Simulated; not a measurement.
Output of an unnamed-code run (abridged):

```
WARN dft: RAYON_NUM_THREADS=1 ignored (pool sized by the plan → 1); use --threads N
basis.fft_grid_basis auto: the FFT boxes are laid along the combinations [[1, 0, -1], [0, 1, -1], [0, 0, 1]] of the cell's own vectors, 3.874, 3.874 and 8.098 …
Pseudopotentials: kind: paw
Pseudopotential: Rb, paw, valence charge 9
Pseudopotential: Cr, paw, valence charge 14
Pseudopotential: Se, paw, valence charge 16
Crystal: 4 atoms, lattice volume = 101.154 Å³
Basis set: ecut = 420 eV, 1983 PW (Γ), FFT grids on a1−a3, a2−a3, a3
Bands: 35, of which v1, the nominal top of the filled ones, is band 28 counted from 1 (27 counted from 0)
Symmetry: 6 space group operations
Space group: R3m (ITA 160), of the structure as read, at distance tolerance 4.7e-5 Å
Magnetic group: BNS 160.65 (UNI 1295), of the structure as read, at distance tolerance 4.7e-5 Å
k-points: 32 of 216 (time reversal used)
PAW frozen core: Rb, regenerated for the run's functional, and the local potential with it
PAW frozen core: Cr, regenerated for the run's functional, and the local potential with it
PAW frozen core: Se, regenerated for the run's functional, and the local potential with it
Initial density: superposition of atomic densities (chi_scale 0.1, normalization cell, long waves kept (reshape's long-wave potential 0.23 eV rms))
Starting moments: Σ|m| = 3 μB on 1 of 4 sites
Initial wavefunctions: pseudopotential atomic-orbital guess
Eigensolver: davidson
Functional: x = slater, c = lda
SCF iter   1: F=—  HF=-17265.221123 eV  |F-HF|=—  |Δ(HF+E_count)|=         —  Δρ=3.39e-2 (↑3.39e-2 ↓3.35e-2)  dr2=1.52e1  dr2_m=1.17e-1  M=2.834 μB ∫|m|=3.190 μB  β_m=0.30  ethr=3.10e-3  ⟨swp⟩=7.0  Hψ=9568  notcnv=0
Mixer restart at iter 1: flushing history
all-band conjugate gradients solve this SCF's bands
preconditioner: auto → Kerker (q_TF=auto, 2.465 Å⁻¹)
spin=Collinear: Kerker preconditioning applied to the charge; magnetization (m = ρ↑ − ρ↓) channel mixes plain (no charge-response kernel on spin).
SCF iter   2: F=—  HF=-17264.673633 eV  |F-HF|=—  |Δ(HF+E_count)|=   5.47e-1  Δρ=2.52e-2 (↑2.20e-2 ↓2.52e-2)  dr2=8.11e0  dr2_m=1.74e-1  M=2.986 μB ∫|m|=3.359 μB  β_m=0.53  ethr=3.10e-3  ⟨swp⟩=2.9  Hψ=3459  notcnv=0  defer=62
preconditioner: auto → Resta (q_TF=auto, 2.465 Å⁻¹)
spin=Collinear: Resta preconditioning applied to the charge; magnetization (m = ρ↑ − ρ↓) channel mixes plain (no charge-response kernel on spin).
SCF iter   3: F=—  HF=-17263.227986 eV  |F-HF|=—  |Δ(HF+E_count)|=    1.45e0  Δρ=8.38e-3 (↑6.21e-3 ↓8.38e-3)  dr2=8.28e-1  dr2_m=5.78e-3  M=3.000 μB ∫|m|=3.468 μB  β_m=0.56  ethr=3.10e-3  ⟨swp⟩=3.5  Hψ=3994  notcnv=0  defer=62
SCF iter   4: F=—  HF=-17263.026910 eV  |F-HF|=—  |Δ(HF+E_count)|=   2.01e-1  Δρ=5.59e-3 (↑5.59e-3 ↓3.42e-3)  dr2=1.01e-1  dr2_m=3.00e-3  M=3.000 μB ∫|m|=3.570 μB  β_m=0.67  ethr=1.50e-3  ⟨swp⟩=3.0  Hψ=3290  notcnv=0  defer=91
SCF iter   5: F=—  HF=-17263.044350 eV  |F-HF|=—  |Δ(HF+E_count)|=         —  Δρ=2.21e-3 (↑2.21e-3 ↓1.57e-3)  dr2=2.18e-2  dr2_m=2.96e-4  M=3.000 μB ∫|m|=3.571 μB  β_m=0.67  ethr=1.83e-4  ⟨swp⟩=3.5  Hψ=4492  notcnv=0  defer=101
Mixer restart at iter 5: flushing history
SCF iter   6: F=—  HF=-17263.043203 eV  |F-HF|=—  |Δ(HF+E_count)|=   1.15e-3  Δρ=1.26e-3 (↑1.26e-3 ↓7.51e-4)  dr2=3.86e-3  dr2_m=2.58e-4  M=3.000 μB ∫|m|=3.557 μB  β_m=0.71  ethr=3.97e-5  ⟨swp⟩=2.8  Hψ=4170  notcnv=0  defer=101
SCF iter   7: F=—  HF=-17263.042537 eV  |F-HF|=—  |Δ(HF+E_count)|=   6.66e-4  Δρ=6.96e-4 (↑6.96e-4 ↓4.49e-4)  dr2=1.88e-3  dr2_m=3.12e-5  M=3.000 μB ∫|m|=3.565 μB  β_m=0.73  ethr=7.02e-6  ⟨swp⟩=2.0  Hψ=4012  notcnv=0  defer=101
SCF iter   8: F=—  HF=-17263.042236 eV  |F-HF|=—  |Δ(HF+E_count)|=   3.01e-4  Δρ=5.43e-4 (↑5.43e-4 ↓2.10e-4)  dr2=7.02e-4  dr2_m=2.97e-5  M=3.000 μB ∫|m|=3.558 μB  β_m=0.69  ethr=3.42e-6  ⟨swp⟩=2.0  Hψ=3523  notcnv=0  defer=101
SCF iter   9: F=—  HF=-17263.042279 eV  |F-HF|=—  |Δ(HF+E_count)|=   4.28e-5  Δρ=1.54e-4 (↑1.54e-4 ↓8.95e-5)  dr2=8.82e-5  dr2_m=1.33e-6  M=3.000 μB ∫|m|=3.560 μB  β_m=0.77  ethr=1.28e-6  ⟨swp⟩=2.3  Hψ=3136  notcnv=0  defer=100
SCF iter  10: F=—  HF=-17263.042273 eV  |F-HF|=—  |Δ(HF+E_count)|=   5.61e-6  Δρ=7.97e-5 (↑7.97e-5 ↓2.33e-5)  dr2=1.04e-5  dr2_m=9.83e-7  M=3.000 μB ∫|m|=3.561 μB  β_m=0.89  ethr=1.60e-7  ⟨swp⟩=2.4  Hψ=3916  notcnv=0  defer=99
SCF iter  11: F=—  HF=-17263.042277 eV  |F-HF|=—  |Δ(HF+E_count)|=   3.53e-6  Δρ=2.99e-5 (↑2.99e-5 ↓1.03e-5)  dr2=1.89e-6  dr2_m=1.05e-7  M=3.000 μB ∫|m|=3.561 μB  β_m=0.94  ethr=1.90e-8  ⟨swp⟩=1.7  Hψ=2526  notcnv=0  defer=99
SCF iter  12: F=—  HF=-17263.042277 eV  |F-HF|=—  |Δ(HF+E_count)|=   1.96e-7  Δρ=1.63e-6 (↑1.60e-6 ↓1.63e-6)  dr2=1.64e-8  dr2_m=1.23e-10  M=3.000 μB ∫|m|=3.561 μB  β_m=0.97  ethr=3.44e-9  ⟨swp⟩=2.1  Hψ=2983  notcnv=0  defer=99
SCF iter  13: F=-17263.042277 eV  HF=-17263.042277 eV  |F-HF|=6.40e-9  |Δ(HF+E_count)|=   8.91e-9  Δρ=6.27e-7 (↑6.27e-7 ↓5.61e-7)  dr2=2.88e-9  dr2_m=7.30e-12  M=3.000 μB ∫|m|=3.561 μB  ethr=2.97e-11  ⟨swp⟩=7.1  Hψ=9471  notcnv=0
SCF 1 converged in 13 iterations: F = -17263.042277 eV  dr2 = 2.88e-9
SCF converged after 13 iterations
Magnetization: 3.0000 μB (29.0000 up, 26.0000 down)
Absolute magnetization: 3.5478 μB (∫|ρ↑−ρ↓|, with the PAW one-centre terms)
Spin contamination: 0.1114 ħ² per cell (⟨S²⟩ above its minimum at these occupations)
Per-site moments (μB) at R_I (Å): [(-0.003429484788558209, 1.3917690653873758), (2.921960497243418, 1.0734449980734173), (-0.09528810492106769, 1.0761227952059242), (-0.09065313542056981, 1.0734449980734173)]
Free energy (F): -17263.042277 eV
Harris-Foulkes:  -17263.042277 eV  (|F-HF|=6.40e-9)
Internal energy: -17263.042269 eV  (E = F + TS)
E sigma→0 (E₀):  -17263.042273 eV
Entropy (-TS):   -0.000008 eV (-0.002 meV/atom)
Fermi energy:    8.388262 eV
--- Per-component energies (eV) ---
  E_band       = -1102.643059
  E_kinetic    = 772.104141
  E_local      = -8779.135891  (includes V_loc(G=0)·N_el)
  E_nonlocal   = -914.690242
  E_hartree    = 4091.929976
  E_xc         = -473.588906
  E_vxc        = -509.579696  (∫ρ·V_xc dr)
  E_paw        = -7320.503477  (= ΣΔE_a)
  E_vpaw       = 144.798503  (= ΣTr[D̂ρ^β])
  E_aug_tail   = -0.000931  (compensation charges beyond the density's cutoff)
  E_ewald      = -4644.228048
  E_core_change = 5.071108  (= ΣΔE_core)
  E_smearing   = -0.000008  (= −TS)
  E_closure    = -0.000000  (closes the sum)
  Σ components = -17263.042277   (vs F -17263.042277, Δ=0.00e0)
--- Forces (eV/Å), atoms counted from 1 ---
  atom   1  Rb     0.00000000     0.00000000     0.02204509
  atom   2  Cr    -0.00000000     0.00000000    -0.00488037
  atom   3  Se     0.00000000    -0.00000000    -0.51153145
  atom   4  Se     0.00000000     0.00000000     0.49433050
  max |Σ_I F_I| component: 3.62e-5 eV/Å
--- Stress (GPa, compression-positive) ---
       -5.008514       0.000000       0.000000
        0.000000      -5.008514      -0.000000
        0.000000      -0.000000      -5.537825
  P = ⅓ Tr σ = -5.1850 GPa (-51.850 kbar)
  The stress holds the Pulay correction. Without it, at fixed plane waves, as pw.x and ABINIT print it: P = -5.2190 GPa
--- Band table (eV; the first three rows and the last of 64) ---
  k-point 0 ↑: bands = ["-63.9564", "-39.1570", "-39.1570", "-39.1479", "-39.1479", "-39.1429", "-39.1287", "-39.1287", "-39.1216", "-39.1216", "-39.1168", "-35.6384", "-35.6243", "-35.6243", "-19.3164", "-5.2846", "-4.6065", "-3.1112", "-3.1112", [...]
  k-point 1 ↑: bands = ["-63.9563", "-39.1569", "-39.1568", "-39.1480", "-39.1480", "-39.1428", "-39.1286", "-39.1285", "-39.1216", "-39.1216", "-39.1168", "-35.6380", "-35.6266", "-35.6248", "-19.2955", "-5.1138", "-4.4765", "-3.3153", "-3.1598", [...]
  k-point 2 ↑: bands = ["-63.9561", "-39.1568", "-39.1565", "-39.1480", "-39.1480", "-39.1426", "-39.1285", "-39.1282", "-39.1217", "-39.1217", "-39.1166", "-35.6370", "-35.6312", "-35.6258", "-19.2532", "-4.7306", "-4.2341", "-3.6027", "-3.2544", [...]
  k-point 31 ↓: bands = ["-60.9706", "-39.1774", "-39.1774", "-39.1666", "-39.1666", "-39.1605", "-39.1499", "-39.1499", "-39.1411", "-39.1411", "-39.1355", "-32.7164", "-32.7164", "-32.7114", "-19.3191", "-5.4549", "-4.2025", "-3.1845", "-3.1134", [...]
```

The structure:

```xyz
4
Lattice="1.9370 1.1183 7.7830 -1.9370 1.1183 7.7830 0.0000 -2.2366 7.7830" Properties=species:S:1:pos:R:3 pbc="T T T"
Rb     0.0000     0.0000     3.8741
Cr     0.0000     0.0000    23.2965
Se     0.0000     0.0000     9.0733
Se     0.0000     0.0000    14.1832
```
Moments meant for the start (each program seeds them in its own way; μB, in the order of the atoms Rb Cr Se Se): 0.0 3.0 0.0 0.0.

Reconstruct the input of this run.

Other spellings and defaults could give the same log, and not every line can be read from it. The input that was run (DFT, LDA (PW92), plane waves, default PAW files made with PBE):

Unnamed-code input:
```yaml
# RbCrSe2
crystal:
  lattice:
    - [1.936967, 1.118308, 7.783025]
    - [-1.936967, 1.118308, 7.783025]
    - [0.000000, -2.236616, 7.783025]
  atoms:
    - { symbol: Rb, position: [0.165920, 0.165920, 0.165920] }
    - { symbol: Cr, position: [0.997747, 0.997747, 0.997747], spin: 3.0 }
    - { symbol: Se, position: [0.388593, 0.388593, 0.388593] }
    - { symbol: Se, position: [0.607443, 0.607443, 0.607443] }
basis:
  ecutwfc: 420.0 eV
kpoints:
  mp_grid:
    grid: [6, 6, 6]
hamiltonian:
  xc: lda
  pseudopotentials:
    kind: paw
magnetization:
  spin_polarized: true
scf:
  occupations:
    method: fermi_dirac
    width: 0.05 eV
output:
  forces: true
  eigenvalues: true
  stress: true
```

The starting cell comes from a database of computed structures (which also holds hypothetical and non-ambient phases and stackings), without a prior relaxation at this level. Its lattice was rescaled by up to half a per cent. With one magnetic atom in the cell only a parallel order is possible. With a pressure of about -5 GPa the cell is away from its equilibrium volume at this level. The unnamed code's pressure includes its estimate of the finite-basis (Pulay) stress.

The unnamed code is a program for electronic structure.
